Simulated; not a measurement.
# Worked example: self-consistent single point of GaN (F-43m, 2 atoms in the cell) in the unnamed code

Method of the run: PBE, PAW files (plane waves; the unnamed code).

This input was run:

Unnamed-code input:
```yaml
crystal:
  lattice:
    - [0.000000, 2.260000, 2.260000]
    - [2.260000, 0.000000, 2.260000]
    - [2.260000, 2.260000, 0.000000]
  atoms:
    - { symbol: Ga, position: [0.000000, 0.000000, 0.000000] }
    - { symbol: N, position: [0.250000, 0.250000, 0.250000] }
kpoints:
  mp_grid: { grid: [13, 13, 13] }
hamiltonian:
  xc: pbe
  pseudopotentials: { paw: { folder: ./paw }, kind: paw }
scf:
  occupations: { method: fermi_dirac, width: 0.01 eV }
output:
  forces: true
  eigenvalues: true
  stress: true
```

Log, with long lists cut:

```
WARN basis.ecutwfc = 420 eV, the default
Pseudopotentials: kind: paw
Pseudopotential: Ga, paw, valence charge 13
Pseudopotential: N, paw, valence charge 5
Crystal: 2 atoms, lattice volume = 23.086 Å³
Basis set: ecut = 420 eV, 459 PW (Γ), exchange–correlation on 48×48×48 points (8 copies of the dense FFT grid, shifted against one another)
Bands: 13, of which v1, the nominal top of the filled ones, is band 9 counted from 1 (8 counted from 0)
Symmetry: 24 space group operations
Space group: F-43m (ITA 216), of the structure as read, at distance tolerance 2.8e-5 Å
k-points: 84 of 2197 (time reversal used)
Initial density: superposition of atomic densities (chi_scale 0.1, normalization cell, long waves kept (reshape's long-wave potential 0.00 eV rms))
Initial wavefunctions: pseudopotential atomic-orbital guess
Eigensolver: davidson
Functional: x = pbe(κ = 0.804, μ = 0.2195149727645171), c = pbe(β = 0.06672455060314922)
SCF iter   1: F=—  HF=-4168.575502 eV  |F-HF|=—  |Δ(HF+E_count)|=         —  Δρ=1.11e-1  dr2=2.48e0  ethr=3.10e-3  ⟨swp⟩=4.7  Hψ=5581  notcnv=0
all-band conjugate gradients solve this SCF's bands
preconditioner: auto → none
SCF iter   2: F=—  HF=-4167.987983 eV  |F-HF|=—  |Δ(HF+E_count)|=   5.88e-1  Δρ=4.29e-2  dr2=3.60e-1  ethr=3.10e-3  ⟨swp⟩=2.7  Hψ=2681  notcnv=0
SCF iter   3: F=—  HF=-4167.915636 eV  |F-HF|=—  |Δ(HF+E_count)|=   7.23e-2  Δρ=1.18e-2  dr2=1.32e-2  ethr=2.00e-3  ⟨swp⟩=2.6  Hψ=1959  notcnv=0
SCF iter   4: F=—  HF=-4167.908487 eV  |F-HF|=—  |Δ(HF+E_count)|=   7.15e-3  Δρ=2.10e-3  dr2=4.99e-4  ethr=7.32e-5  ⟨swp⟩=2.0  Hψ=2303  notcnv=0
SCF iter   5: F=—  HF=-4167.908358 eV  |F-HF|=—  |Δ(HF+E_count)|=   1.29e-4  Δρ=3.47e-4  dr2=1.20e-5  ethr=2.77e-6  ⟨swp⟩=2.0  Hψ=2176  notcnv=0
SCF iter   6: F=—  HF=-4167.908372 eV  |F-HF|=—  |Δ(HF+E_count)|=   1.43e-5  Δρ=2.32e-5  dr2=7.22e-8  ethr=5.56e-10  ⟨swp⟩=4.0  Hψ=5927  notcnv=0
SCF iter   7: F=-4167.908373 eV  HF=-4167.908373 eV  |F-HF|=4.02e-10  |Δ(HF+E_count)|=   1.05e-7  Δρ=1.77e-6  dr2=5.82e-10  ethr=4.01e-10  ⟨swp⟩=2.1  Hψ=4001  notcnv=0
SCF 1 converged in 7 iterations: F = -4167.908373 eV  dr2 = 5.82e-10
SCF converged after 7 iterations
Free energy (F): -4167.908373 eV
Harris-Foulkes:  -4167.908373 eV  (|F-HF|=4.02e-10)
Internal energy: -4167.908373 eV  (E = F + TS)
E sigma→0 (E₀):  -4167.908373 eV
Fermi energy:    10.344752 eV
--- Per-component energies (eV) ---
  E_band       = -7.905319
  E_kinetic    = 240.479987
  E_local      = -1421.200319  (includes V_loc(G=0)·N_el)
  E_nonlocal   = -54.770279
  E_hartree    = 897.148142
  E_xc         = -122.229858
  E_vxc        = -130.818673  (∫ρ·V_xc dr)
  E_paw        = -2124.467018  (= ΣΔE_a)
  E_vpaw       = -435.892785  (= ΣTr[D̂ρ^β])
  E_aug_tail   = 0.000722  (compensation charges beyond the density's cutoff)
  E_ewald      = -1582.869749
  E_smearing   = -0.000000  (= −TS)
  E_closure    = 0.000000  (closes the sum)
  Σ components = -4167.908373   (vs F -4167.908373, Δ=0.00e0)
--- Forces (eV/Å), atoms counted from 1 ---
  atom   1  Ga    -0.00000000     0.00000000    -0.00000000
  atom   2  N     -0.00000000     0.00000000     0.00000000
  max |Σ_I F_I| component: 2.87e-16 eV/Å
--- Stress (GPa, compression-positive) ---
        3.419616      -0.000000      -0.000000
       -0.000000       3.419616       0.000000
       -0.000000       0.000000       3.419616
  P = ⅓ Tr σ = 3.4196 GPa (34.196 kbar)
  The stress holds the Pulay correction. Without it, at fixed plane waves, as pw.x and ABINIT print it: P = 3.1277 GPa
--- Band table (eV; the first three rows and the last of 84) ---
  k-point 0: bands = ["-6.3510", "-3.9685", "-3.9685", "-3.9685", "-3.6609", "-3.6609", "9.5075", "9.5075", "9.5075", "11.1709", "19.7716", "19.7716", "19.7716"]
  k-point 1: bands = ["-6.2864", "-3.9605", "-3.9605", "-3.9456", "-3.6617", "-3.6617", "8.7720", "9.4440", "9.4440", "11.7663", "19.4520", "19.8721", "19.8721"]
  k-point 2: bands = ["-6.1116", "-3.9398", "-3.9398", "-3.8601", "-3.6625", "-3.6625", "7.4626", "9.2747", "9.2747", "12.6513", "18.8228", "20.0897", "20.0897"]
  k-point 83: bands = ["-5.3322", "-3.8284", "-3.7978", "-3.6586", "-3.6454", "-1.7288", "3.8260", "5.6746", "6.2522", "15.6848", "17.7048", "19.5667", "20.8698"]
```

The run converged in 7 iterations.

The starting cell has typed, rounded lattice constants, without a prior relaxation at this level. With a pressure of about 3 GPa the cell is away from its equilibrium volume at this level. The unnamed code's pressure includes its estimate of the finite-basis (Pulay) stress.
